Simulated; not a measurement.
Structure of molten gallium oxide (Ga₂₈O₄₂) (periodic cell): The frame is taken from the liquid, at a set temperature of 2400 K (mean kinetic temperature of the stretch 2388 K), run with the CHGNet potential and a short-range wall. O atoms were pushed apart under 1.9 Å during the dynamics, to hinder bonds among them. The volume is set by the preparation, not predicted. It is a model cell: composition and starting density were chosen by hand, and all elements were melted together. Levels lie close to the Fermi energy in this frame, and no moments were tried. The stretch lasted under a few ps.

```
Ga2O3
1.0
    9.73104     0.00000     0.00000
    0.00000     9.73104     0.00000
    0.00000     0.00000     9.73104
Ga O
28 42
Direct
  0.92176   0.93022   0.37167
  0.81620   0.54174   0.38382
  0.52877   0.64318   0.69290
  0.92373   0.18542   0.60247
  0.71570   0.33228   0.03414
  0.47322   0.78725   0.14320
  0.21411   0.53931   0.58411
  0.00237   0.70582   0.61101
  0.02428   0.87799   0.03683
  0.29284   0.60521   0.88414
  0.63742   0.83244   0.39746
  0.54499   0.35221   0.70410
  0.74763   0.84639   0.70110
  0.03124   0.48678   0.06057
  0.44889   0.09708   0.40625
  0.68212   0.00180   0.09486
  0.15780   0.17659   0.81072
  0.80047   0.41966   0.68949
  0.54798   0.52883   0.20328
  0.14488   0.67041   0.29904
  0.24621   0.95039   0.47362
  0.10122   0.25073   0.35904
  0.34453   0.92941   0.94898
  0.71952   0.24084   0.37146
  0.94996   0.16937   0.03635
  0.78970   0.72019   0.93445
  0.52973   0.03784   0.70127
  0.28028   0.32966   0.07943
  0.73621   0.36873   0.23460
  0.84587   0.90234   0.02383
  0.11733   0.26126   0.15528
  0.14126   0.77086   0.47283
  0.74115   0.15241   0.05112
  0.94556   0.65563   0.98859
  0.92022   0.36397   0.01709
  0.51179   0.93616   0.04301
  0.93067   0.81175   0.73264
  0.23132   0.51721   0.03786
  0.57155   0.14169   0.26815
  0.55035   0.85137   0.59088
  0.41488   0.73322   0.84151
  0.47303   0.89623   0.32382
  0.41799   0.47740   0.78233
  0.20951   0.83431   0.05146
  0.68781   0.00756   0.77363
  0.66321   0.38854   0.85122
  0.01680   0.06746   0.88701
  0.35822   0.64899   0.58526
  0.93433   0.07877   0.24752
  0.12052   0.62365   0.73670
  0.92728   0.30780   0.74711
  0.63360   0.68503   0.04690
  0.28715   0.25043   0.90433
  0.76909   0.94875   0.28722
  0.91275   0.52910   0.57368
  0.78616   0.10143   0.52204
  0.34285   0.02478   0.76842
  0.67995   0.37155   0.54740
  0.35307   0.64761   0.26370
  0.12652   0.10624   0.61588
  0.20162   0.40794   0.47375
  0.46234   0.37961   0.11891
  0.81551   0.80153   0.48403
  0.23004   0.12815   0.36827
  0.92554   0.28460   0.43584
  0.45811   0.16065   0.58818
  0.65379   0.63659   0.34708
  0.70110   0.68059   0.77185
  0.99479   0.52761   0.27656
  0.05688   0.81709   0.26355
```

These are PBE, scalar-relativistic without spin-orbit coupling (plane waves to 420 eV, PAW) values and carry that method's errors. Sampling: the zone centre alone; Fermi-Dirac width 0.1 eV; no spin polarisation. One k-point is coarse where levels lie close to the Fermi energy, as here: forces can move by some tenths of an eV/Å on a denser mesh.

Problem. What static pressure (without the ions' kinetic part) does the frame have on this sampling and cutoff?

Solution. 0.22 GPa

Problem. List the forces that the calculation returns.

Solution. 
```tsv
atom	Fx	Fy	Fz
Ga1	2.57	-1.38	0.56
Ga2	2.27	-0.60	-0.01
Ga3	-3.91	2.01	0.47
Ga4	2.89	-0.49	1.03
Ga5	-0.47	1.72	0.02
Ga6	-0.60	-2.33	2.37
Ga7	0.24	0.58	2.10
Ga8	-0.10	-0.66	-0.80
Ga9	1.39	-1.45	0.93
Ga10	-1.02	-0.44	-1.63
Ga11	0.34	0.00	1.52
Ga12	-2.39	-0.81	-0.50
Ga13	0.62	2.33	-3.29
Ga14	1.40	4.70	2.02
Ga15	0.03	0.49	-1.85
Ga16	-0.17	-4.65	2.99
Ga17	-0.78	-2.74	-3.34
Ga18	0.82	1.80	0.42
Ga19	-0.42	0.12	0.27
Ga20	2.02	-2.97	0.24
Ga21	-1.79	-0.10	1.18
Ga22	-1.76	3.04	0.21
Ga23	-0.70	-0.12	-3.97
Ga24	0.79	-2.21	0.95
Ga25	0.24	-0.15	1.31
Ga26	-0.99	0.58	1.91
Ga27	-2.27	-2.44	0.01
Ga28	1.26	-0.06	-0.82
O29	-0.56	2.78	-0.39
O30	-2.66	-0.72	-0.96
O31	0.51	0.63	0.38
O32	0.28	0.09	2.38
O33	2.85	4.44	-2.25
O34	3.01	-1.30	1.22
O35	-3.88	-3.66	-1.35
O36	-0.31	1.34	-0.70
O37	-1.22	2.22	2.01
O38	-2.30	-0.19	0.05
O39	0.24	1.06	2.00
O40	1.49	-0.41	-0.13
O41	-0.05	1.73	1.35
O42	-0.76	-0.15	-0.18
O43	0.81	-0.51	-1.39
O44	1.07	1.07	-1.44
O45	1.45	0.31	1.81
O46	1.13	-0.26	-0.26
O47	0.60	0.21	1.94
O48	2.85	0.59	-0.26
O49	1.80	1.87	-1.30
O50	2.35	-1.83	0.67
O51	1.58	-1.98	0.34
O52	-1.88	-0.98	2.45
O53	0.98	1.21	1.64
O54	-6.28	-0.90	-3.05
O55	-1.01	1.59	-1.73
O56	-1.85	-1.40	-1.23
O57	0.31	-1.47	2.64
O58	-1.65	0.32	0.61
O59	0.86	0.59	-1.45
O60	-1.65	0.69	0.77
O61	-0.61	-2.56	-2.50
O62	1.00	0.33	0.35
O63	1.03	-0.21	0.84
O64	3.72	-3.51	0.13
O65	0.85	0.77	-1.14
O66	0.50	2.45	-1.27
O67	-0.71	-1.11	-0.76
O68	-0.77	-2.08	-0.64
O69	0.59	0.81	-0.59
O70	-3.23	4.31	-2.89
```
(forces in eV/Å)
